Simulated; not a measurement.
Start of a relaxation of Au-slab on La2O3(0001)-slab (a run towards one local minimum of the spacing) (the planes next to the gap being O below and Au above; layers strained to one cell):

```
CELL_PARAMETERS angstrom
      7.70089     0.00000     0.00000
     -3.85045     6.66917     0.00000
      0.00000     0.00000    37.85900
ATOMIC_POSITIONS crystal
  O  0.16667 0.33333 0.23772
  O  0.16667 0.83333 0.23772
  O  0.66667 0.33333 0.23772
  O  0.66667 0.83333 0.23772
  La 0.33333 0.16667 0.25551
  La 0.33333 0.66667 0.25551
  La 0.83333 0.16667 0.25551
  La 0.83333 0.66667 0.25551
  O  0.00000 0.00000 0.29511
  O  0.00000 0.50000 0.29511
  O  0.50000 0.00000 0.29511
  O  0.50000 0.50000 0.29511
  La 0.16667 0.33333 0.33472
  La 0.16667 0.83333 0.33472
  La 0.66667 0.33333 0.33472
  La 0.66667 0.83333 0.33472
  O  0.33333 0.16667 0.35250
  O  0.33333 0.66667 0.35250
  O  0.83333 0.16667 0.35250
  O  0.83333 0.66667 0.35250
  O  0.16667 0.33333 0.39938
  O  0.16667 0.83333 0.39938
  O  0.66667 0.33333 0.39938
  O  0.66667 0.83333 0.39938
  La 0.33333 0.16667 0.41716
  La 0.33333 0.66667 0.41716
  La 0.83333 0.16667 0.41716
  La 0.83333 0.66667 0.41716
  O  0.00000 0.00000 0.45676
  O  0.00000 0.50000 0.45676
  O  0.50000 0.00000 0.45676
  O  0.50000 0.50000 0.45676
  La 0.16667 0.33333 0.49637
  La 0.16667 0.83333 0.49637
  La 0.66667 0.33333 0.49637
  La 0.66667 0.83333 0.49637
  O  0.33333 0.16667 0.51415
  O  0.33333 0.66667 0.51415
  O  0.83333 0.16667 0.51415
  O  0.83333 0.66667 0.51415
  Au 0.00000 0.00000 0.57470
  Au 0.14286 0.42857 0.57470
  Au 0.28571 0.85714 0.57470
  Au 0.42857 0.28571 0.57470
  Au 0.57143 0.71429 0.57470
  Au 0.71429 0.14286 0.57470
  Au 0.85714 0.57143 0.57470
  Au 0.19048 0.23810 0.63722
  Au 0.33333 0.66667 0.63722
  Au 0.47619 0.09524 0.63722
  Au 0.61905 0.52381 0.63722
  Au 0.76191 0.95238 0.63722
  Au 0.90476 0.38095 0.63722
  Au 0.04762 0.80952 0.63722
  Au 0.23810 0.04762 0.69975
  Au 0.38095 0.47619 0.69975
  Au 0.52381 0.90476 0.69975
  Au 0.66667 0.33333 0.69975
  Au 0.80952 0.76190 0.69975
  Au 0.95238 0.19048 0.69975
  Au 0.09524 0.61905 0.69975
  Au 0.00000 0.00000 0.76227
  Au 0.14286 0.42857 0.76227
  Au 0.28571 0.85714 0.76227
  Au 0.42857 0.28571 0.76227
  Au 0.57143 0.71429 0.76227
  Au 0.71429 0.14286 0.76227
  Au 0.85714 0.57143 0.76227
```

Level of theory: PBE+D3(BJ) (plane waves to 420 eV, PAW). Scalar-relativistic, without spin–orbit coupling. Its k-point mesh 5×5×1, Fermi–Dirac width 0.05 eV. A dipole correction is on.

Held fixed: the whole cell; x and y of atoms 55, 56, 57, 58, 59, 60, 61, 62, 63, 64, 65, 66, 67, 68 are held; free forces relaxed under 0.02 eV/Å.

**Question.** What does it relax into, and how much energy is released?

**Answer.** The energy falls by 0.681 eV, and the end has space group P3, which the start had and the run cannot lower; the largest move of an atom within the cell is 0.301 Å (Au49).

```
CELL_PARAMETERS angstrom
      7.70089     0.00000     0.00000
     -3.85045     6.66917     0.00000
      0.00000     0.00000    37.85900
ATOMIC_POSITIONS crystal
  O  0.16660 0.33321 0.23025
  O  0.16661 0.83340 0.23025
  O  0.66667 0.33333 0.23071
  O  0.66679 0.83339 0.23025
  La 0.33267 0.16634 0.24807
  La 0.33333 0.66667 0.24797
  La 0.83366 0.16633 0.24807
  La 0.83367 0.66733 0.24807
  O  0.00000 0.00000 0.28886
  O  0.00136 0.50070 0.28925
  O  0.49933 0.99864 0.28925
  O  0.49930 0.50067 0.28925
  La 0.16707 0.33408 0.32984
  La 0.16701 0.83293 0.32984
  La 0.66667 0.33333 0.32947
  La 0.66592 0.83299 0.32984
  O  0.33288 0.16641 0.34794
  O  0.33333 0.66667 0.34850
  O  0.83359 0.16647 0.34794
  O  0.83353 0.66712 0.34794
  O  0.16705 0.33405 0.39554
  O  0.16699 0.83295 0.39554
  O  0.66667 0.33333 0.39445
  O  0.66595 0.83301 0.39554
  La 0.33475 0.16734 0.41339
  La 0.33333 0.66667 0.41416
  La 0.83266 0.16741 0.41339
  La 0.83259 0.66525 0.41339
  O  0.00000 0.00000 0.45501
  O  0.99264 0.49433 0.45356
  O  0.50169 0.00736 0.45356
  O  0.50567 0.49831 0.45356
  La 0.16343 0.33135 0.49504
  La 0.16792 0.83657 0.49504
  La 0.66667 0.33333 0.49402
  La 0.66865 0.83208 0.49504
  O  0.33506 0.17111 0.51194
  O  0.33333 0.66667 0.50764
  O  0.82889 0.16394 0.51194
  O  0.83606 0.66494 0.51194
  Au 0.00000 0.00000 0.58112
  Au 0.14371 0.43009 0.58197
  Au 0.28638 0.85629 0.58197
  Au 0.42669 0.28423 0.57908
  Au 0.56991 0.71362 0.58197
  Au 0.71577 0.14245 0.57908
  Au 0.85755 0.57331 0.57908
  Au 0.19198 0.23778 0.64389
  Au 0.33333 0.66667 0.64516
  Au 0.47903 0.09668 0.64332
  Au 0.61765 0.52097 0.64332
  Au 0.76222 0.95420 0.64389
  Au 0.90332 0.38235 0.64332
  Au 0.04580 0.80802 0.64389
  Au 0.23810 0.04762 0.70568
  Au 0.38095 0.47619 0.70625
  Au 0.52381 0.90476 0.70625
  Au 0.66667 0.33333 0.70597
  Au 0.80952 0.76190 0.70568
  Au 0.95238 0.19048 0.70568
  Au 0.09524 0.61905 0.70625
  Au 0.00000 0.00000 0.76921
  Au 0.14286 0.42857 0.76962
  Au 0.28571 0.85714 0.76962
  Au 0.42857 0.28571 0.76964
  Au 0.57143 0.71429 0.76962
  Au 0.71429 0.14286 0.76964
  Au 0.85714 0.57143 0.76964
```
